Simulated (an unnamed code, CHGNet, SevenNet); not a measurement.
**CsGeI₃ (R3m, No. 160; start COD 4123710): properties by level of theory**

```csv
level (code),equilibrium lattice constant a (Å),lattice parameter c (Å)
CHGNet 0.3.0 (CHGNet),8.549,12.387
CHGNet-r²SCAN (CHGNet),…,…
SevenNet-l3i5 (SevenNet),…,…
PBE (unnamed code),8.516,10.963
PBEsol (unnamed code),…,10.339
r²SCAN (unnamed code),8.450,10.841
```

Task: Some entries are withheld; supply them.

Result: 
- CHGNet-r²SCAN (CHGNet), equilibrium lattice constant a (Å): 8.426
- CHGNet-r²SCAN (CHGNet), lattice parameter c (Å): 11.875
- SevenNet-l3i5 (SevenNet), equilibrium lattice constant a (Å): 8.500
- SevenNet-l3i5 (SevenNet), lattice parameter c (Å): 10.822
- PBEsol (unnamed code), equilibrium lattice constant a (Å): 8.260

Caveats: the relaxation could not lower the start's symmetry, so the cell can be a saddle point above a distorted one (CHGNet 0.3.0, CHGNet-r²SCAN, SevenNet-l3i5, PBE, PBEsol, r²SCAN). The unnamed code's density-functional and Hartree–Fock values are scalar-relativistic unless marked +SOC, with PAW data made under PBE.
